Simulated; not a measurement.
A self-consistent single point of BaNiSn₃ (I4mm, 5 atoms in the cell) with the unnamed code.

Method of the run: LDA (PW92), PAW files made with PBE (plane waves; the unnamed code).

```
CELL_PARAMETERS angstrom
     -2.42528     2.42528     5.51985
      2.42528    -2.42528     5.51985
      2.42528     2.42528    -5.51985
ATOMIC_POSITIONS crystal
  Ba 0.00098 0.00098 0.00000
  Ni 0.65982 0.65982 0.00000
  Sn 0.25009 0.75009 0.50000
  Sn 0.75009 0.25009 0.50000
  Sn 0.42732 0.42732 0.00000
```

Reference input (self-consistent single point, DFT, PBEsol, plane waves, PAW files made with PBE): basis.ecutwfc = 420 eV; kpoints.mp_grid.grid = 5 5 5; hamiltonian.xc = pbesol; hamiltonian.pseudopotentials = {kind: paw} (an earlier, softer set of the program's PAW files); scf.occupations.method = fermi_dirac; scf.occupations.width = 0.1 eV. This run's input differs from it in these lines:

Unnamed-code input:
```diff
@@ -17,3 +17,3 @@
 hamiltonian:
-  xc: pbesol
+  xc: lda
   pseudopotentials: { paw: { folder: ./paw }, kind: paw }
```

The program printed (abridged):

```
SCF iter   1: F=—  HF=-29196.970216 eV  |F-HF|=—  |Δ(HF+E_count)|=         —  Δρ=7.72e-2  dr2=1.16e1  ethr=3.10e-3  ⟨swp⟩=10.8  Hψ=3812  notcnv=0
all-band conjugate gradients solve this SCF's bands
preconditioner: auto → Kerker (q_TF=auto, 2.461 Å⁻¹)
SCF iter   2: F=—  HF=-29195.372048 eV  |F-HF|=—  |Δ(HF+E_count)|=    1.60e0  Δρ=2.35e-2  dr2=2.34e0  ethr=3.10e-3  ⟨swp⟩=4.3  Hψ=1763  notcnv=0  defer=1
   [... lines left out ...]
SCF iter   8: F=—  HF=-29194.550550 eV  |F-HF|=—  |Δ(HF+E_count)|=   1.72e-4  Δρ=5.09e-4  dr2=3.74e-4  ethr=3.90e-6  ⟨swp⟩=1.0  Hψ=754  notcnv=0  defer=2
SCF iter   9: F=—  HF=-29194.550520 eV  |F-HF|=—  |Δ(HF+E_count)|=   2.99e-5  Δρ=3.57e-5  dr2=2.32e-6  ethr=5.35e-7  ⟨swp⟩=1.2  Hψ=759  notcnv=0  defer=2
SCF iter  10: F=—  HF=-29194.550519 eV  |F-HF|=—  |Δ(HF+E_count)|=   1.89e-6  Δρ=1.10e-5  dr2=2.23e-7  ethr=3.31e-9  ⟨swp⟩=2.1  Hψ=1009  notcnv=0  defer=2
SCF iter  11: F=-29194.550519 eV  HF=-29194.550519 eV  |F-HF|=2.17e-8  |Δ(HF+E_count)|=   1.32e-8  Δρ=4.18e-6  dr2=2.39e-8  ethr=1.43e-10  ⟨swp⟩=9.2  Hψ=3428  notcnv=0
SCF 1 converged in 11 iterations: F = -29194.550519 eV  dr2 = 2.39e-8
Free energy (F): -29194.550519 eV
Internal energy: -29194.487495 eV  (E = F + TS)
E sigma→0 (E₀):  -29194.519007 eV
Entropy (-TS):   -0.063023 eV (-12.605 meV/atom)
Fermi energy:    10.918369 eV
--- Forces (eV/Å), atoms counted from 1 ---
  atom   1  Ba    -0.00000000     0.00000000    -0.04217916
  atom   2  Ni     0.00000000     0.00000000     0.10106290
  atom   3  Sn    -0.00000000     0.00000000    -0.08939765
  atom   4  Sn     0.00000000     0.00000000    -0.08939765
  atom   5  Sn     0.00000000    -0.00000000     0.11987189
--- Stress (GPa, compression-positive) ---
       -4.726948       0.000000      -0.000000
        0.000000      -4.726948      -0.000000
       -0.000000      -0.000000      -4.365619
  P = ⅓ Tr σ = -4.6065 GPa (-46.065 kbar)
  The stress holds the Pulay correction. Without it, at fixed plane waves, as pw.x and ABINIT print it: P = -4.6252 GPa
```

The run converged in 11 iterations. Against the reference run the pressure goes from -2.72 to -4.61 GPa and the largest force goes from 0.088 to 0.120 eV/Å.

The starting cell comes from a database of computed structures (which also holds hypothetical and non-ambient phases and stackings), without a prior relaxation at this level. Its lattice was rescaled by a random factor within 2.5 % of one. Spin polarisation is off. With a pressure of about -5 GPa the cell is away from its equilibrium volume at this level. The unnamed code's pressure includes its estimate of the finite-basis (Pulay) stress.
